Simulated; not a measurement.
## The 1x1 (111) surface of fcc Cu

The numbers are results of PBE (plane waves to 420 eV, PAW), not measurements.

Slab: 16 atoms, 6.2 Å thick at the start (thin: gaps and levels are the slab's own); k 6x6x1, smearing 0.1 eV, dipole-corrected; 8 atoms held, the rest relaxed; held to the start's symmetry, so lower structures may exist; no spin, no spin-orbit, no U.

The work function of the top face is 4.77 eV and the energy released by relaxation is 0.000 eV. The cost comes out as around 110 core-seconds (rough).
